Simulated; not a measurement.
Start from NbAs (space group I4_1md, No. 109; a = 3.474 Å, c = 11.749 Å).

Structures relaxed with PBE (plane waves to 420 eV, PAW, spin-orbit coupling left out).

Base:

Simulated powder pattern, Cu Kα1, λ = 1.54056 Å (kinematic, ideal powder, no thermal factors, no anomalous dispersion; the 10 strongest lines at most, above 2 %, up to 2θ = 90°):

```csv
2θ (°),I/Imax (%),hkl
26.74,14,(101)
30.41,19,(004)
34.48,48,(103)
39.74,100,(112)
46.63,38,(105)
52.66,29,(200)
61.29,17,(107)
64.48,15,(213)
72.94,20,(215)
85.01,14,(217)
```

Now apply this change: B replaces 50.0 % of the As, ordered in a cell of 8 atoms (starting symmetry Pc) and fully relaxed.

Starting cell:

```
CELL_PARAMETERS angstrom
     -3.31176     3.31176     0.00000
     -3.31176    -3.31176     0.00000
      1.65588    -1.65588     5.60070
ATOMIC_POSITIONS crystal
  Nb 0.99889 0.00000 0.99778
  Nb 0.49889 0.50000 0.99778
  Nb 0.49889 0.75000 0.49778
  Nb 0.99889 0.25000 0.49778
  As 0.41711 0.00000 0.83422
  B  0.91711 0.50000 0.83422
  B  0.91711 0.75000 0.33422
  As 0.41711 0.25000 0.33422
```

**Question.** How do the reflections move or split?

**Answer.** 
Simulated powder pattern, Cu Kα1, λ = 1.54056 Å (kinematic, ideal powder, no thermal factors, no anomalous dispersion; the 10 strongest lines at most, above 2 %, up to 2θ = 90°):

```json
[
 {"2θ (°)": "28.17", "d (Å)": "3.166", "I/Imax (%)": "48", "hkl": "(1 1 -1)"},
 {"2θ (°)": "31.00", "d (Å)": "2.883", "I/Imax (%)": "47", "hkl": "(002)"},
 {"2θ (°)": "35.68", "d (Å)": "2.514", "I/Imax (%)": "79", "hkl": "(111)"},
 {"2θ (°)": "35.99", "d (Å)": "2.494", "I/Imax (%)": "56", "hkl": "(1 1 -2)"},
 {"2θ (°)": "41.62", "d (Å)": "2.168", "I/Imax (%)": "100", "hkl": "(021)"},
 {"2θ (°)": "41.65", "d (Å)": "2.167", "I/Imax (%)": "46", "hkl": "(200)"},
 {"2θ (°)": "42.01", "d (Å)": "2.149", "I/Imax (%)": "53", "hkl": "(2 0 -2)"},
 {"2θ (°)": "47.90", "d (Å)": "1.898", "I/Imax (%)": "43", "hkl": "(112)"},
 {"2θ (°)": "48.29", "d (Å)": "1.883", "I/Imax (%)": "46", "hkl": "(1 1 -3)"},
 {"2θ (°)": "55.66", "d (Å)": "1.650", "I/Imax (%)": "53", "hkl": "(2 2 -1)"}
]
```

The indices refer to each structure's own conventional cell; one index is shown for lines that coincide. The space group is now Pc (No. 7).

Each cell is one ordered arrangement of few atoms, which overstates ordering effects compared with a random alloy. Stability against distortions was not tested. All final runs are without spin polarisation.

The program is an electronic-structure code.
